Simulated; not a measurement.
**Sn under a change: uniaxial strain ε_xx = −2.10 %**

Take Sn in the diamond structure (space group Fd-3m, No. 227; a = 6.5688 Å) as the base. Axes: x, y, z lie along the cube axes.

It is then changed as follows: the cell is compressed by 2.10 % along x with no lateral relaxation; the atoms relax in the strained cell.

All numbers come from r2SCAN (PAW, no spin-orbit coupling), earlier PAW set. Settings: 12×12×12 k-points, 0.05 eV Fermi–Dirac smearing.

* **Energy relative to the base (free energy F)**: +3.3 meV/atom
* **Pressure (mean of the normal stresses, compression positive)**: 0.9 GPa (base 0.0 GPa)
* **Band gap**: not established for the changed cell (base zero). The band path gives 0.11 eV with the lowest empty level at Γ, but that band falls away from Γ along y and z, so 0.11 eV is only an upper bound and the bands may still cross
* **Stress (xx, yy, zz, yz, xz, xy; compression positive)**: (1.4, 0.7, 0.7, 0.0, 0.0, 0.0) GPa (rough)

Final structure:

```
CELL_PARAMETERS angstrom
      0.00000     3.28439     3.28439
      3.21542     0.00000     3.28439
      3.21542     3.28439     0.00000
ATOMIC_POSITIONS crystal
  Sn 0.50000 0.50000 0.50000
  Sn 0.75000 0.75000 0.75000
```

Cost of the whole job for the changed cell (relaxation, final SCF and bands): roughly 40 core-seconds.

Without a gap, meshes like the base's 12×12×12 leave anisotropic stresses uncertain by several tenths of a GPa, and small strain energies with them. No phonon test of stability was made. The zero or small gap of Sn can change with the level of theory.
